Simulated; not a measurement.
The reference is CdGa₂Se₄ (space group I-4, No. 82; a = 5.868 Å, c = 10.979 Å).

Method: PBE, no SOC.

Strains are applied to the cell and any free atomic positions relax.

One change was made to it. Results:

The largest internal atomic displacement comes out as 0.048 Å; the valence-band top at Γ (three highest levels, from the VBM) goes from 0.00, 0.00, -0.08 eV to 0.00, 0.00, -0.16 eV; the mean gap deformation potential ΔEg/Δln V comes out as -1.5 eV; the energy goes up by 5.7 meV/atom; the width of the top valence band increases by 0.13 eV to 0.82 eV.

Q: Which change produced these results?
(A) isotropic strain −2.25 %
(B) isotropic strain −0.75 %
(C) isotropic strain −3.00 %
(D) isotropic strain −1.50 %

A: D, isotropic strain −1.50 %. For comparison, the valence-band top at Γ in the other runs: isotropic strain −2.25 % gives 0.00, 0.00, -0.21 eV; isotropic strain −0.75 % gives 0.00, 0.00, -0.12 eV; isotropic strain −3.00 % gives 0.00, 0.00, -0.26 eV.

Gaps are Kohn–Sham eigenvalue differences; semilocal functionals usually give less than the measured gap. Stability against distortions was not tested.
